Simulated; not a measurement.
## How far PBE and r2SCAN part for WC, uniaxial strain ε_yy = −2.01 %

Base system: WC (space group P-6m2, No. 187; a = 2.923 Å, c = 2.846 Å; relaxed with 0.1 eV smearing). Axes: x lies along a and z along c of the hexagonal cell.

(Cell as relaxed with PBE.)

Levels (PAW, earlier PAW set): PBE (420 eV, no spin-orbit coupling); r2SCAN (500 eV, no spin-orbit coupling).

Each level relaxes its own structure.

| base | PBE | r2SCAN |
|---|---|---|
| volume per atom | 10.53 Å³ | 10.42 Å³ |
| lattice parameter a | 2.923 Å | 2.913 Å |
| band gap | zero | zero |

It is then changed as follows: uniaxial strain ε_yy = −2.01 %, all other strain components held at zero, atoms relaxed at fixed cell.

| quantity | PBE | r2SCAN |
|---|---|---|
| shortest interatomic distance | 2.187 Å | … |
| pressure (mean of the normal stresses, compression positive) | 7.8 GPa | … |
| energy relative to the base (free energy F) | +9.7 meV/atom | … |
| band gap | zero | … |

**Question.** Predict the r2SCAN column.

**Answer.** 
- shortest interatomic distance, r2SCAN: 2.179 Å
- pressure (mean of the normal stresses, compression positive), r2SCAN: 8.2 GPa
- energy relative to the base (free energy F), r2SCAN: +10 meV/atom
- band gap, r2SCAN: zero

PBE's shortest interatomic distance lies 0.008 Å above r2SCAN's (0.4 %); PBE's pressure lies 0.4 GPa below r2SCAN's; PBE's energy relative to the base lies 0.4 meV/atom below r2SCAN's; the two agree on the band gap. Neither level is exact; r2SCAN is the comparison here, not a measurement.

Whether these cells are dynamically stable was not tested. All final runs are without spin polarisation.
